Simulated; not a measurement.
DMZ on C(111):H with two NH2

Substrate model: C(111) 1x1 surface, 12 top atoms, 3 bilayers, bottom bilayer H-capped and fixed, every top atom capped by H; cell 7.5 x 8.7 Å; two neighbouring H replaced by NH2; about 5 Å thick over the host's atoms, 36 atoms held. Computed with PBE-D3(BJ) (plane waves to 420 eV, PAW). k mesh 2 x 1 x 1. The slab states were run without spin polarisation. No Hubbard U. A thicker slab, a larger cell or a denser mesh can move such energies by a tenth of an eV or more. Electronic energies at 0 K: ends relaxed, saddle points by climbing-image NEB or a search from the band's top, no zero-point energy. The saddle order is not shown. The ends were relaxed from one prepared geometry each.

```json
[
 {"step": "the surface fragment of DMZ exchanges a second ligand with a neighbouring N-H group, starting from the surface left by an earlier step (DMZ exchanges a ligand with a surface N-H group and alkane forms), after CH4 has left", "adsorption (eV)": "-", "barrier (eV)": "-", "reaction energy (eV)": "1.11", "product desorption (eV)": "0.20", "outcome": "the path is no single step: it dips on the way, to -0.25 eV against the start (images of the band, not relaxed states; only the highest image climbs, so other tops are lower bounds), and its highest point lies 1.22 eV over the start, 1.47 eV over the lowest state before it and 0.11 eV over the lowest state after it; at that highest image CH4 has already formed (C-H 1.10 Å), so the H transfer itself falls between images and 1.22 eV is only a lower bound on its barrier; reaction energy between the relaxed ends +1.11 eV"},
 {"step": "NH3 attacks the fragment of DMZ (once exchanged) and alkane forms, starting from the surface left by an earlier step (DMZ exchanges a ligand with a surface N-H group and alkane forms), after CH4 has left", "adsorption (eV)": "-", "barrier (eV)": "-", "reaction energy (eV)": "-0.05", "product desorption (eV)": "0.20", "outcome": "the path holds the step and a further gradual relaxation: its top lies 1.72 eV over the relaxed start (NH3 already bound to Zn, at 2.40 Å), the images on either side of the top lie at +0.24 eV (before) and +0.29 eV (after), and the fully relaxed end lies at -0.05 eV"}
]
```

Negative energies mean that energy is released. Adsorption energies are against the free molecule and the surface state that the step starts from.

Here DMZ is dimethylzinc.
